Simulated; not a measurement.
wurtzite MgTe, (0001) cell (MgTe held in this type, which need not be the stable form), on its own PBE lattice.

```yaml
crystal:
  lattice:
    - [4.60912, 0.00000, 0.00000]
    - [-2.30456, 3.99161, 0.00000]
    - [0.00000, 0.00000, 7.49902]
  atoms:
    - { symbol: Mg, position: [0.33333, 0.66667, 0.99964] }
    - { symbol: Te, position: [0.33333, 0.66667, 0.37636] }
    - { symbol: Mg, position: [0.66667, 0.33333, 0.49964] }
    - { symbol: Te, position: [0.66667, 0.33333, 0.87636] }
```

Methods: PBE (plane waves to 420 eV, PAW); PBE with spin-orbit coupling (plane waves to 420 eV, PAW); HSE06 (plane waves to 420 eV, PAW). Geometries and values that name no level are of the first. Values not marked SOC have no spin–orbit coupling. Its k-point mesh 9×9×4, Fermi–Dirac width 0.01 eV. HSE06 ran on meshes of its own (6×6×3); its edges and gaps are taken over the mesh and over extra points off it, mostly where PBE has its edges.

All levels ran on one geometry.

| level | mesh | gap (eV) | valence edge over the mean potential (eV) | conduction edge (eV) |
|---|---|---|---|---|
| PBE | 9×9×4 | 2.37 | -0.40 | 1.96 |
| HSE06 | 6×6×3 | 3.21 | -0.94 | 2.28 |
| PBE+SOC | 9×9×4 | 2.11 | -0.14 | 1.97 |
